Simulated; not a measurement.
Given:

End structure of a constructed model of the (0001) surface of wurtzite InN, from a spin-polarised start, In-terminated, 2x2 N adatom at T1 (bottom of the slab: 3 H on 4 bottom sites):

```yaml
crystal:
  lattice:
    - [7.16152, 0.00000, 0.00000]
    - [-3.58076, 6.20206, 0.00000]
    - [0.00000, 0.00000, 32.00000]
  atoms:
    - { symbol: N, position: [0.33400, 0.16600, 0.29230] }
    - { symbol: N, position: [0.83200, 0.16600, 0.29230] }
    - { symbol: N, position: [0.33400, 0.66800, 0.29230] }
    - { symbol: N, position: [0.83333, 0.66667, 0.28897] }
    - { symbol: In, position: [0.16667, 0.33333, 0.31300] }
    - { symbol: In, position: [0.67381, 0.34763, 0.31191] }
    - { symbol: In, position: [0.15237, 0.82619, 0.31191] }
    - { symbol: In, position: [0.67381, 0.82619, 0.31191] }
    - { symbol: N, position: [0.16667, 0.33333, 0.38064] }
    - { symbol: N, position: [0.66667, 0.33333, 0.38064] }
    - { symbol: N, position: [0.16667, 0.83333, 0.38064] }
    - { symbol: N, position: [0.66667, 0.83333, 0.38064] }
    - { symbol: In, position: [0.33333, 0.16667, 0.40257] }
    - { symbol: In, position: [0.83333, 0.16667, 0.40257] }
    - { symbol: In, position: [0.33333, 0.66667, 0.40257] }
    - { symbol: In, position: [0.83333, 0.66667, 0.40257] }
    - { symbol: N, position: [0.33332, 0.16668, 0.47112] }
    - { symbol: N, position: [0.83337, 0.16668, 0.47112] }
    - { symbol: N, position: [0.33332, 0.66663, 0.47112] }
    - { symbol: N, position: [0.83333, 0.66667, 0.47124] }
    - { symbol: In, position: [0.16667, 0.33333, 0.49275] }
    - { symbol: In, position: [0.66668, 0.33336, 0.49296] }
    - { symbol: In, position: [0.16664, 0.83332, 0.49296] }
    - { symbol: In, position: [0.66668, 0.83332, 0.49296] }
    - { symbol: N, position: [0.16667, 0.33333, 0.56131] }
    - { symbol: N, position: [0.66661, 0.33322, 0.56205] }
    - { symbol: N, position: [0.16678, 0.83339, 0.56205] }
    - { symbol: N, position: [0.66661, 0.83339, 0.56205] }
    - { symbol: In, position: [0.33230, 0.16770, 0.58325] }
    - { symbol: In, position: [0.83539, 0.16770, 0.58325] }
    - { symbol: In, position: [0.33230, 0.66461, 0.58325] }
    - { symbol: In, position: [0.83333, 0.66667, 0.58315] }
    - { symbol: N, position: [0.33170, 0.16830, 0.65289] }
    - { symbol: N, position: [0.83659, 0.16830, 0.65289] }
    - { symbol: N, position: [0.33170, 0.66341, 0.65289] }
    - { symbol: N, position: [0.83333, 0.66667, 0.65474] }
    - { symbol: In, position: [0.16667, 0.33333, 0.67912] }
    - { symbol: In, position: [0.66442, 0.32884, 0.67180] }
    - { symbol: In, position: [0.17116, 0.83558, 0.67180] }
    - { symbol: In, position: [0.66442, 0.83558, 0.67180] }
    - { symbol: H, position: [0.33274, 0.16726, 0.26016] }
    - { symbol: H, position: [0.83452, 0.16726, 0.26016] }
    - { symbol: H, position: [0.33274, 0.66548, 0.26016] }
    - { symbol: N, position: [0.16667, 0.33333, 0.74552] }
```

Set-up: 44 atoms, 15.6 Å thick at the start with caps and adatoms; mesh 4x4x1; 0.025 eV smearing; dipole correction on; 8 atoms held, the rest relaxed; held to the start's symmetry, so lower structures may exist; spin-polarised from one start with parallel moments (other orders not tried), ending with about 1.4 μB a cell, a value that depends on the mesh; orders that need a larger cell were not tried, no spin-orbit, no U. The slab shows no gap over 0.04 eV on its mesh. It is one candidate, not shown to be the stable structure of the face.

### Question
What work function of the top face does PBE give?

### Answer
4.98 eV
